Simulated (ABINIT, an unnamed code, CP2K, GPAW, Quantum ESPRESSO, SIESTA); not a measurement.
# Code comparison for SiRu (Pm-3m, 2 atoms in the cell)

Self-consistent single point.

```yaml
crystal:
  lattice:
    - [2.91612, 0.00000, 0.00000]
    - [0.00000, 2.91612, 0.00000]
    - [0.00000, 0.00000, 2.91612]
  atoms:
    - { symbol: Si, position: [0.50000, 0.50000, 0.50000] }
    - { symbol: Ru, position: [0.00000, 0.00000, 0.00000] }
```

All programs got the same cell, k-point mesh and kind of occupations (in the unnamed code's words: kpoints.mp_grid.grid = 8 8 8; scf.occupations.method = fermi_dirac; scf.occupations.width = 0.0073 Ry); potentials, basis and cutoffs are each program's usual ones.

| code | model | pressure (GPa) | k-points | cutoff |
|---|---|---|---|---|
| SIESTA | LDA PW92, numerical atomic orbitals TZP, PseudoDojo LDA standard norm-conserving potentials (rewritten from UPF to PSML) | -7.86 | 296 | grid 400 Ry |
| ABINIT | LDA (PW92), PAW (JTH v2.0 LDA PAW) | -6.49 | 35 | 544 eV |
| Quantum ESPRESSO | LDA (PZ), GBRV 1.5 ultrasoft (LDA) pseudopotentials | -6.82 | 35 | 40 Ry |
| GPAW | LDA (Perdew-Wang 92), GPAW PAW datasets LDA (gpaw-data 1.0.1) | -5.99 | 35 | 550 eV |
| CP2K | LDA (Pade form), GPW, DZVP-MOLOPT-SR-GTH basis, GTH-PADE potentials (GTH_POTENTIALS) | -13.75 | 260 | grid 500 Ry |
| unnamed code | LDA (PW92), default PAW files made with PBE | -6.86 | 35 | 30.9 Ry |

The spread over the programs that give each value: pressure within 7.76 GPa.

The starting cell comes from a database of computed structures (which also holds hypothetical and non-ambient phases and stackings), without a prior relaxation at this level. On the unnamed code's run: Spin polarisation is off. In the base run, with a pressure of about -7 GPa the cell is away from its equilibrium volume at this level.

Question: Why do the programs differ, and what cannot be compared?

Answer: Differences of this kind can come from the potentials, where these differ, and from what each basis and cutoff leave unconverged. The zero of total energies and Fermi levels follows the potentials and each program's conventions, so they are not compared here. SIESTA and CP2K use small atom-centred bases, whose incompleteness enters pressures, forces and empty levels differently from a plane-wave cutoff. The unnamed code's pressure is given at a fixed set of plane waves, as the other plane-wave codes print theirs; with its correction for the finite basis it is -6.81 GPa. The unnamed code's smearing width was typed in Ry to four decimals, so it matches the others to a few per cent. The same LDA comes in different parametrisations, which differ slightly. The programs reduce the same mesh by symmetry to different extents, which changes the work and not the result. In the pressure, SIESTA (by 1.21) and CP2K (by 7.09) lie more than 1 GPa from the median of the plane-wave programs.

Left out of this page: Elk and FLEUR (not drawn, or without a comparable value).

The unnamed code is a program for electronic structure.

Keys are those of the unnamed code.
